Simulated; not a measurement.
S on the Ge site in germanium (start: the Ge site; 64-site cell, 2×2×2 shifted sampling), impurity bounded by its compound with the host (Δμ(Ge) = 0.00 eV, Δμ(S) = -0.55 eV, bounded by orthorhombic GeS; only phases computed here count, gases as isolated molecules at 0 K). The numbers are results of PBE, PAW (plane waves to 420 eV), not measurements. In charge state 0 (not spin-polarised) the formation energy is 1.25 eV. The crystal has 4.19 × 10^22 Ge sites per cm³. Reference phases: germanium, S8 molecule in a box.

Task: Estimate the equilibrium concentration of the neutral defect alone (sulphur is a double donor in germanium, and ionised centres would add to the total) at 1100 K in the dilute limit, leaving out vibrational entropy and degeneracy.

Result: kT = 0.0948 eV; c = N exp(−E_f / kT) = 4.19 × 10^22 × exp(−13.2) ≈ 8 × 10^16 cm^-3. An error of 0.2 eV in E_f moves this by a factor of 8.
